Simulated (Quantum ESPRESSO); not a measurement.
# Worked example: self-consistent single point of AlFe (Pm-3m, 2 atoms in the cell) in Quantum ESPRESSO

Level of theory: PBE, PseudoDojo standard norm-conserving (PBE) pseudopotentials (plane waves; Quantum ESPRESSO).

Input:

```fortran
&control
 calculation = 'scf'
 prefix = 'pwscf'
 outdir = './out'
 pseudo_dir = './'
 tprnfor = .true.
 tstress = .true.
/
&system
 ibrav = 1
 A = 2.907542000
 nat = 2
 ntyp = 2
 ecutwfc = 90
 occupations = 'smearing'
 smearing = 'gaussian'
 degauss = 0.0073499
 nspin = 2
 starting_magnetization(2) = 0.250
/
&electrons
 conv_thr = 1.0d-10
 mixing_beta = 0.4
/
ATOMIC_SPECIES
Al    26.9815  Al.upf
Fe    55.8450  Fe.upf
ATOMIC_POSITIONS angstrom
Al    0.000000000    0.000000000    0.000000000
Fe    1.453771000    1.453771000    1.453771000
K_POINTS automatic
11 11 11  0 0 0
```

Log, with long lists cut:

```
     G-vector sticks info
     --------------------
     sticks:   dense  smooth     PW     G-vecs:    dense   smooth      PW
     Sum         869     869    261                19213    19213    3119

     bravais-lattice index     =            1
     lattice parameter (alat)  =       5.4945  a.u.
     unit-cell volume          =     165.8726 (a.u.)^3
     number of atoms/cell      =            2
     number of atomic types    =            2
     number of electrons       =        19.00
     number of Kohn-Sham states=           14
     kinetic-energy cutoff     =      90.0000  Ry
     charge density cutoff     =     360.0000  Ry
     scf convergence threshold =      1.0E-10
     mixing beta               =       0.4000
     number of iterations used =            8  plain     mixing
     Exchange-correlation= PBE
                           (   1   4   3   4   0   0   0)

     crystal axes: (cart. coord. in units of alat)
               a(1) = (   1.000000   0.000000   0.000000 )
               a(2) = (   0.000000   1.000000   0.000000 )
               a(3) = (   0.000000   0.000000   1.000000 )

     reciprocal axes: (cart. coord. in units 2 pi/alat)
               b(1) = (  1.000000  0.000000  0.000000 )
               b(2) = (  0.000000  1.000000  0.000000 )
               b(3) = (  0.000000  0.000000  1.000000 )

     ./Al.upf
     Pseudo is Norm-conserving + core correction, Zval =  3.0
     Using radial grid of 1876 points,  6 beta functions with:

     ./Fe.upf
     Pseudo is Norm-conserving + core correction, Zval = 16.0
     Using radial grid of 1426 points,  6 beta functions with:

     atomic species   valence    mass     pseudopotential
     Al                3.00    26.98150     Al( 1.00)
     Fe               16.00    55.84500     Fe( 1.00)

     Starting magnetic structure
     atomic species   magnetization
     Al              0.000
     Fe              0.250

     48 Sym. Ops., with inversion, found

   Cartesian axes

     site n.     atom                  positions (alat units)
         1        Al     tau(   1) = (   0.0000000   0.0000000   0.0000000  )
         2        Fe     tau(   2) = (   0.5000000   0.5000000   0.5000000  )

     number of k points=    56  Gaussian smearing, width (Ry)=  0.0073
                       cart. coord. in units 2pi/alat
        k(    1) = (   0.0000000   0.0000000   0.0000000), wk =   0.0007513
        k(    2) = (   0.0000000   0.0000000   0.0909091), wk =   0.0045079
        k(    3) = (   0.0000000   0.0000000   0.1818182), wk =   0.0045079
   [... 53 lines left out ...]

     Dense  grid:    19213 G-vectors     FFT dimensions: (  36,  36,  36)

     Initial potential from superposition of free atoms

     starting charge      18.9972, renormalised to      19.0000

     Self-consistent Calculation

     iteration #  1     ecut=    90.00 Ry     beta= 0.40
     Davidson diagonalization with overlap
     ethr =  1.00E-02,  avg # of iterations =  4.3

     Threshold (ethr) on eigenvalues was too large:
     Diagonalizing with lowered threshold

     Davidson diagonalization with overlap
     ethr =  6.01E-04,  avg # of iterations =  1.4

     total energy              =    -255.31366588 Ry
     estimated scf accuracy    <       0.11198131 Ry

     total magnetization       =     2.29 Bohr mag/cell
     absolute magnetization    =     2.52 Bohr mag/cell

     iteration #  2     ecut=    90.00 Ry     beta= 0.40
     Davidson diagonalization with overlap
     ethr =  5.89E-04,  avg # of iterations =  1.6

     total energy              =    -255.32308117 Ry
     estimated scf accuracy    <       0.05478404 Ry

     total magnetization       =     2.23 Bohr mag/cell
     absolute magnetization    =     2.49 Bohr mag/cell

     iteration #  3     ecut=    90.00 Ry     beta= 0.40
     Davidson diagonalization with overlap
     ethr =  2.88E-04,  avg # of iterations =  2.0

     total energy              =    -255.33669308 Ry
     estimated scf accuracy    <       0.03788370 Ry

     total magnetization       =     2.01 Bohr mag/cell
     absolute magnetization    =     2.32 Bohr mag/cell

   [... 18 blocks of this kind left out ...]

     iteration # 22     ecut=    90.00 Ry     beta= 0.40
     Davidson diagonalization with overlap
     ethr =  7.08E-12,  avg # of iterations =  1.7

     total energy              =    -255.35297835 Ry
     estimated scf accuracy    <          2.3E-10 Ry

     total magnetization       =     0.72 Bohr mag/cell
     absolute magnetization    =     0.86 Bohr mag/cell

     iteration # 23     ecut=    90.00 Ry     beta= 0.40
     Davidson diagonalization with overlap
     ethr =  1.22E-12,  avg # of iterations =  2.2

     Magnetic moment per site  (integrated on atomic sphere of radius R)
     atom   1 (R=0.357)  charge=  1.3137  magn= -0.0362
     atom   2 (R=0.357)  charge= 14.6137  magn=  0.7748

     End of self-consistent calculation

     Number of k-points >= 100: set verbosity='high' to print the bands.

     the Fermi energy is    13.5697 ev

!    total energy              =    -255.35297835 Ry
     estimated scf accuracy    <          9.0E-12 Ry
     smearing contrib. (-TS)   =      -0.00085492 Ry
     internal energy E=F+TS    =    -255.35212344 Ry

     The total energy is F=E-TS. E is the sum of the following terms:
     one-electron contribution =    -152.41127044 Ry
     hartree contribution      =      85.70478476 Ry
     xc contribution           =     -37.79005314 Ry
     ewald contribution        =    -150.85558462 Ry

     total magnetization       =     0.72 Bohr mag/cell
     absolute magnetization    =     0.86 Bohr mag/cell

     convergence has been achieved in  23 iterations

     Forces acting on atoms (cartesian axes, Ry/au):

     atom    1 type  1   force =     0.00000000    0.00000000    0.00000000
     atom    2 type  2   force =     0.00000000    0.00000000    0.00000000

     Total force =     0.000000     Total SCF correction =     0.000000

          total   stress  (Ry/bohr**3)                   (kbar)     P=      -58.13
  -0.00039518   0.00000000   0.00000000          -58.13        0.00        0.00
   0.00000000  -0.00039518   0.00000000            0.00      -58.13        0.00
   0.00000000   0.00000000  -0.00039518            0.00        0.00      -58.13

   JOB DONE.
```

The run converged in 23 iterations.

The starting cell comes from a database of computed structures (which also holds hypothetical and non-ambient phases and stackings), without a prior relaxation at this level. Its lattice was rescaled by a random factor within 2.5 % of one. The moments shrank to a small part of their start, a low-spin state that need not be the lowest. With a pressure of about -6 GPa the cell is away from its equilibrium volume at this level.

Cost on one core of a shared machine: roughly 80 s.
